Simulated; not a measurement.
```
CELL_PARAMETERS angstrom
      4.20814     0.00000     0.00000
     -2.10407     3.64436     0.00000
      0.00000     0.00000    34.49414
ATOMIC_POSITIONS crystal
  In 0.00000 0.00000 0.00001
  P  0.00000 0.00000 0.07503
  In 0.66667 0.33333 0.09998
  P  0.66667 0.33333 0.17475
  In 0.33333 0.66667 0.19986
  P  0.33333 0.66667 0.27486
  In 0.66667 0.33333 0.29993
  P  0.66667 0.33333 0.37491
  In 0.33333 0.66667 0.39998
  P  0.33333 0.66667 0.47495
  In 0.66667 0.33333 0.50003
  P  0.66667 0.33333 0.57500
  In 0.33333 0.66667 0.60008
  P  0.33333 0.66667 0.67505
  In 0.66667 0.33333 0.70012
  P  0.66667 0.33333 0.77510
  In 0.33333 0.66667 0.80017
  P  0.33333 0.66667 0.87518
  In 0.66667 0.33333 0.90012
  P  0.66667 0.33333 0.97489
```

Method: PBE (plane waves to 420 eV, PAW). Spin–orbit coupling is left out; PBE gaps are too small against experiment. Its k-point mesh 9×9×2, Fermi–Dirac width 0.01 eV.

Question: Which polytype is this, and how does it compare with the cubic form?

Answer: InP 10H (hchhhhhhhc), stacking ACBCBCBCBC, hexagonality 80 %, space group P3m1 (a stacking that need not occur in nature); +4.4 meV/atom against 3C, layer spacing over a = 0.8197 (ideal 0.8165).
